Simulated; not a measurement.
Base system: YP in the zinc blende structure (space group F-43m, No. 216; a = 6.290 Å; a hypothetical phase, not in the database extracts checked).

(Cell as relaxed with PBE.)

Levels (PAW): PBE (420 eV, no spin-orbit coupling); r2SCAN (500 eV, without spin-orbit coupling).

Each level relaxes its own structure.

| base | PBE | r2SCAN |
|---|---|---|
| volume per atom | 31.10 Å³ | 31.09 Å³ |
| lattice parameter a | 6.290 Å | 6.289 Å |
| band gap | 1.64 eV | 1.94 eV |

Modification: a hydrostatic pressure of 4.5 GPa.

```json
[
 {"quantity": "valley order (the lowest conduction-band minima on the path, energy above the VBM, named in the base's zone)", "PBE": "X along ⟨100⟩ 1.56 eV; a point along ⟨110⟩, about 0.5 Å⁻¹ from Γ 2.90 eV; Γ 3.18 eV", "r2SCAN": "[?]"},
 {"quantity": "volume per atom", "PBE": "28.98 Å³", "r2SCAN": "[?]"}
]
```

Problem. What does r2SCAN give?

Solution. 
- valley order (the lowest conduction-band minima on the path, energy above the VBM, named in the base's zone), r2SCAN: X along ⟨100⟩ 1.86 eV; a point along ⟨110⟩, about 0.5 Å⁻¹ from Γ 3.29 eV
- volume per atom, r2SCAN: 29.06 Å³

Both put X lowest and the point along ⟨110⟩ next; PBE's volume per atom lies 0.08 Å³ below r2SCAN's (0.3 %). Neither level is exact; r2SCAN is the comparison here, not a measurement.

Load acts through the strain it causes; cell and atoms are relaxed under it. Whether these cells are dynamically stable was not tested.
